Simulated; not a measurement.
**Effective masses and thermopower of GaN under load (space group Imm2)**

Given:

```
GaN
1.0
   -0.01444     2.23220     2.26712
    2.23220    -0.01444     2.26712
    2.21776     2.21776     0.00000
Ga N
1 1
Direct
  0.99901   0.99901   0.00099
  0.25099   0.25099   0.24901
```

Calculation: r2SCAN with spin-orbit coupling, rigid bands (plane waves, PAW). Condition of this run: uniaxial stress along [110] of 4 GPa (compression positive) (the target of the relaxation). Geometry: cell and atoms relaxed with PBEsol, then loaded as said.

```
Quantity                                                                                                                                                          Result
---------------------------------------------------------------------------------------------------------------------------------------  -------------------------------
band gap                                                                                                                                                         2.14 eV
electron conductivity mass (300 K, dilute)                                                                                                                      0.185 mₑ
hole conductivity mass (300 K, dilute)                                                                                                   0.63 (x), 0.63 (y), 1.01 (z) mₑ
effective density of states N_c (300 K)                                                                                                                      2.0e18 cm⁻³
effective density of states N_v (300 K)                                                                                                                      3.4e19 cm⁻³
density-of-states mass, electrons                                                                                                                               0.183 mₑ
density-of-states mass, holes                                                                                                                                    1.23 mₑ
Seebeck coefficient, n-type 1e19 cm⁻³, 300 K                                                                                                                   -107 μV/K
best n-type power factor at 300 K for τ = 10 fs (best axis; densities from 1e16 to 1e21 cm⁻³ tried, whether or not they can be reached)     1.67 μW/(cm·K²) at 1e19 cm⁻³
Seebeck coefficient, p-type 1e19 cm⁻³, 300 K                                                                                                                    366 μV/K
```

Rigid bands; masses and Seebeck coefficients take one relaxation time τ for all states and one kind of carrier; polarons and phonon drag are left out. The hole masses are for conduction along the Cartesian axes x, y and z, which aren't all principal axes under this load: holes conduct far better along [110] than along [1-10], which the equal values for x and y hide. Geometry: cell and atoms relaxed with PBEsol.

This is zinc-blende GaN, whose symmetry the load lowers to Imm2. Zinc-blende GaN is metastable; the form stable at room temperature and pressure is wurtzite (space group No. 186).
